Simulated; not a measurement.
Start of a relaxation of (CsSnBr3)4/(CsGeI3)4 cubic perovskite (001) superlattice on CsSnBr3 (CsSnBr3 and CsGeI3 held in this type, which need not be the stable form; untilted, as the cell's symmetry holds it, where a distortion can lie lower):

```xyz
40
Lattice="5.8900 0.0000 0.0000 0.0000 5.8900 0.0000 0.0000 0.0000 47.8000" Properties=species:S:1:pos:R:3 pbc="T T T"
Cs     0.0000     0.0000     0.0000
Br     2.9450     2.9450     0.0000
Sn     2.9450     2.9450     2.9450
Br     2.9450     0.0000     2.9450
Br     0.0000     2.9450     2.9450
Cs     0.0000     0.0000     5.8900
Br     2.9450     2.9450     5.8900
Sn     2.9450     2.9450     8.8350
Br     2.9450     0.0000     8.8350
Br     0.0000     2.9450     8.8350
Cs     0.0000     0.0000    11.7800
Br     2.9450     2.9450    11.7800
Sn     2.9450     2.9450    14.7250
Br     2.9450     0.0000    14.7250
Br     0.0000     2.9450    14.7250
Cs     0.0000     0.0000    17.6700
Br     2.9450     2.9450    17.6700
Sn     2.9450     2.9450    20.6150
Br     2.9450     0.0000    20.6150
Br     0.0000     2.9450    20.6150
Cs     0.0000     0.0000    23.6025
I      2.9450     2.9450    23.6025
Ge     2.9450     2.9450    26.6325
I      2.9450     0.0000    26.6325
I      0.0000     2.9450    26.6325
Cs     0.0000     0.0000    29.6625
I      2.9450     2.9450    29.6625
Ge     2.9450     2.9450    32.6925
I      2.9450     0.0000    32.6925
I      0.0000     2.9450    32.6925
Cs     0.0000     0.0000    35.7225
I      2.9450     2.9450    35.7225
Ge     2.9450     2.9450    38.7525
I      2.9450     0.0000    38.7525
I      0.0000     2.9450    38.7525
Cs     0.0000     0.0000    41.7825
I      2.9450     2.9450    41.7825
Ge     2.9450     2.9450    44.8125
I      2.9450     0.0000    44.8125
I      0.0000     2.9450    44.8125
```

Calculation: PBE (plane waves to 420 eV, PAW). No spin–orbit coupling. Its k-point mesh 5×5×1, Fermi–Dirac width 0.01 eV.

Held fixed: cell quantities a, b, angles; free forces relaxed under 0.02 eV/Å.

### Question
What does it relax into, and how much energy is released?

### Answer
The energy falls by 0.082 eV, and the end has space group P4mm, which the start had and the run cannot lower.

```xyz
40
Lattice="5.8900 0.0000 0.0000 0.0000 5.8900 0.0000 0.0000 0.0000 47.7497" Properties=species:S:1:pos:R:3 pbc="T T T"
Cs     0.0000     0.0000     0.0554
Br     2.9450     2.9450    -0.0911
Sn     2.9450     2.9450     2.8451
Br     2.9450     0.0000     2.8951
Br     0.0000     2.9450     2.8951
Cs     0.0000     0.0000     5.8179
Br     2.9450     2.9450     5.7951
Sn     2.9450     2.9450     8.7350
Br     2.9450     0.0000     8.7400
Br     0.0000     2.9450     8.7400
Cs     0.0000     0.0000    11.7092
Br     2.9450     2.9450    11.6868
Sn     2.9450     2.9450    14.6184
Br     2.9450     0.0000    14.6111
Br     0.0000     2.9450    14.6111
Cs     0.0000     0.0000    17.6339
Br     2.9450     2.9450    17.5820
Sn     2.9450     2.9450    20.4937
Br     2.9450     0.0000    20.4508
Br     0.0000     2.9450    20.4508
Cs     0.0000     0.0000    23.5723
I      2.9450     2.9450    23.6723
Ge     2.9450     2.9450    26.7028
I      2.9450     0.0000    26.6676
I      0.0000     2.9450    26.6676
Cs     0.0000     0.0000    29.7082
I      2.9450     2.9450    29.7188
Ge     2.9450     2.9450    32.7419
I      2.9450     0.0000    32.7397
I      0.0000     2.9450    32.7397
Cs     0.0000     0.0000    35.7646
I      2.9450     2.9450    35.7660
Ge     2.9450     2.9450    38.7894
I      2.9450     0.0000    38.7909
I      0.0000     2.9450    38.7909
Cs     0.0000     0.0000    41.7943
I      2.9450     2.9450    41.8115
Ge     2.9450     2.9450    44.8518
I      2.9450     0.0000    44.8674
I      0.0000     2.9450    44.8674
```
